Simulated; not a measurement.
What 1 layer does to TiC

Consider TiC in the rock salt structure (space group Fm-3m, No. 225; a = 4.333 Å). Axes: x, y, z lie along the cube axes.

The change: a free-standing slab of 1 layer (2 atoms, 2 a layer) is cut normal to the z axis, with 15 Å of vacuum and the in-plane cell held at bulk; forces were under the threshold from the start, so the atoms kept their bulk positions.

Method: Kohn–Sham DFT with the PBE functional, run with PAW and 420 eV plane waves, no SOC. Γ-centred 15×15×1 mesh, Fermi–Dirac width 0.05 eV, for the changed cell.

```json
[
 {"quantity": "shortest interatomic distance", "base": "2.167 Å", "changed": "2.167 Å", "shift": "0.000 Å"},
 {"quantity": "band gap", "base": "zero", "changed": "zero", "shift": "–"}
]
```

Final structure:

```
TiC
1.0
    3.06392     0.00000     0.00000
    0.00000     3.06392     0.00000
    0.00000     0.00000    15.00000
C Ti
1 1
Direct
  0.25000   0.75000   0.50000
  0.75000   0.25000   0.50000
```

Cost of the whole job for the changed cell (relaxation, final SCF and bands): around 12 core-seconds (rough).

No phonon test of stability was made. All final runs are without spin polarisation. A zero or small gap of TiC can be the functional's error rather than a property of the material.
